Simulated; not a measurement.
The reference is MoSi2 (space group P6_222, No. 180; a = 4.613 Å, c = 6.609 Å; a cell from a computed database, its experimental status unchecked). Axes: x lies along a and z along c of the hexagonal cell.

(Cell as relaxed with PBE.)

Levels (PAW, earlier PAW set): PBE (420 eV, without spin-orbit coupling); r2SCAN (500 eV, no spin-orbit coupling).

Each level relaxes its own structure.

```
base                      PBE    r2SCAN
-------------------  --------  --------
volume per atom      13.54 Å³  13.30 Å³
lattice parameter a   4.613 Å   4.585 Å
band gap              0.06 eV   0.16 eV
```

One thing is altered: the cell is stretched by 5.92 % along x with no lateral relaxation; the atoms relax in the strained cell.

```tsv
quantity	PBE	r2SCAN
energy relative to the base (free energy F)	+51 meV/atom	+55 meV/atom
pressure (mean of the normal stresses, compression positive)	-9.4 GPa	-10.1 GPa
largest internal atomic displacement	0.012 Å	0.011 Å
shortest interatomic distance	2.560 Å	2.547 Å
```

PBE's energy relative to the base lies 3.7 meV/atom below r2SCAN's; PBE's pressure lies 0.7 GPa above r2SCAN's; PBE's shortest interatomic distance lies 0.013 Å above r2SCAN's (0.5 %). Neither level is exact; r2SCAN is the comparison here, not a measurement.

No phonon test of stability was made. All final runs are without spin polarisation. The zero or small gap of MoSi2 can change with the level of theory.
